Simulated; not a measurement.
Data:

```xyz
2
Lattice="-0.0708 3.0666 3.0666 2.9958 0.0000 2.9958 3.0666 3.0666 -0.0708" Properties=species:S:1:pos:R:3 pbc="T T T"
Se     4.4937     4.5698     4.4937
Cd     0.0000     0.0301     0.0000
```

No spin polarisation.

Calculations: r2SCAN (PAW, no spin-orbit coupling). Γ-centred 9×9×9 mesh, Fermi–Dirac width 0.05 eV.

Q: Predict the stress, valence-band top at Γ and electron mass.

A: The stress (xx, yy, zz, yz, xz, xy; compression positive) comes out as (-0.01, -0.03, -0.01, 0.00, 1.04, 0.00) GPa, the valence-band top at Γ (three highest levels, from the VBM) comes out as 0.00, -0.12, -0.21 eV and the electron mass (principal values) comes out as 0.091, 0.093, 0.094 mₑ.

Masses are band curvatures over ±0.01 Å⁻¹ around the edge. Relaxations can't break the symmetry they start with, and stability was not tested.
